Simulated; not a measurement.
This concerns the reaction energy. Reaction: MoHS2 (P6₃mc) + 7 MoS2 (P6₃/mmc) → Mo8HS16 (P3m1). Negative: the products are lower in energy.

Mo8HS16 (P3m1), 25 atoms in the cell; this is a structure built by hand that this text hasn't matched to a measured one; metallic (partly filled levels) with PBE; spin state with PBE: run without spin, k-point mesh 6×6×3 on the run's own vectors.
```xyz
25
Lattice="6.3018 0.0000 0.0000 -3.1509 5.4575 0.0000 0.0000 0.0000 12.1716" Properties=species:S:1:pos:R:3 pbc="T T T"
Mo     1.5833     4.5524    -0.0436
S      0.0000     0.0000    10.6086
S      0.0000     0.0000     1.5517
Mo     0.0000     0.0000     5.9855
S      1.5738     4.5470     4.4239
S      1.5761     4.5483     7.5592
Mo    -1.5833     4.5524    -0.0436
S      3.1509     0.0076    10.5506
S      3.1509    -0.0048     1.5270
Mo     3.1509     0.0049     5.9934
S     -1.5738     4.5470     4.4239
S     -1.5761     4.5483     7.5592
Mo     0.0000     1.8102    -0.0436
S      1.5820     2.7250    10.5506
S      1.5713     2.7311     1.5270
Mo     1.5797     2.7263     5.9934
S      0.0000     1.8211     4.4239
S      0.0000     1.8184     7.5592
Mo     3.1509     1.8192    -0.0400
S      4.7198     2.7250    10.5506
S      4.7305     2.7311     1.5270
Mo     4.7221     2.7263     5.9934
S      3.1509     1.8192     4.4234
S      3.1509     1.8192     7.5713
H      0.0000     0.0000     9.1988
```

MoHS2 (P6₃mc), 8 atoms in the cell; this is a structure built by hand that this text hasn't matched to a measured one; metallic (partly filled levels) with PBE; spin state with PBE: run without spin, k-point mesh 12×12×4 on the run's own vectors.
```yaml
crystal:
  lattice:
    - [3.19133, 0.00000, 0.00000]
    - [-1.59566, 2.76377, 0.00000]
    - [0.00000, 0.00000, 12.65633]
  atoms:
    - { symbol: Mo, position: [0.66667, 0.33333, 0.99920] }
    - { symbol: S, position: [0.33333, 0.66667, 0.12083] }
    - { symbol: S, position: [0.33333, 0.66667, 0.87259] }
    - { symbol: Mo, position: [0.33333, 0.66667, 0.49920] }
    - { symbol: S, position: [0.66667, 0.33333, 0.62083] }
    - { symbol: S, position: [0.66667, 0.33333, 0.37259] }
    - { symbol: H, position: [0.33333, 0.66667, 0.23343] }
    - { symbol: H, position: [0.66667, 0.33333, 0.73343] }
```

MoS2 (P6₃/mmc), 6 atoms in the cell; spin state with PBE: run without spin, k-point mesh 12×12×4 on the run's own vectors.
```
CELL_PARAMETERS angstrom
      3.14921     0.00000     0.00000
     -1.57461     2.72730     0.00000
      0.00000     0.00000    12.08954
ATOMIC_POSITIONS crystal
  Mo 0.66667 0.33333 0.75000
  S  0.33333 0.66667 0.87952
  S  0.33333 0.66667 0.62048
  Mo 0.33333 0.66667 0.25000
  S  0.66667 0.33333 0.37952
  S  0.66667 0.33333 0.12048
```

Computed with an electronic-structure code (plane waves, PAW), the program's default PAW set, cutoff 420 eV, 500 eV for r2SCAN. The structures are at rest with PBE+D3(BJ); other levels are single points on them. Neutral cells; Fermi-Dirac smearing of at most 0.05 eV in the solids, energies taken to zero width. The lattices are those relaxed with PBE+D3(BJ), so at other levels the solids can be strained, which adds to the spread. Larger cells are relaxed from a start prepared with the learned potential CHGNet, on a coarser mesh till forces fall under 0.03 eV/Å, which some starts already meet. A dispersion term (D3(BJ), or D4 for r2SCAN) was computed beside these levels and is taken off wherever the name lacks it. No zero-point or thermal terms. No structure search was made; lower ones may exist. No Hubbard U is applied.

Question: What is the computed value (PBE+D3(BJ))?

Answer: 0.05 eV, for MoHS2 (P6₃mc) + 7 MoS2 (P6₃/mmc) → Mo8HS16 (P3m1).

Question: How does the value move with the functional?

Answer: 
```json
[
 {"Method": "PBE", "value (eV)": "0.07", "less PBE+D3(BJ)": "0.02"},
 {"Method": "r2SCAN", "value (eV)": "0.08", "less PBE+D3(BJ)": "0.03"}
]
```

The levels shown span only 0.03 eV, too little to tell them apart.

The program is a quantum-chemistry and plane-wave code.
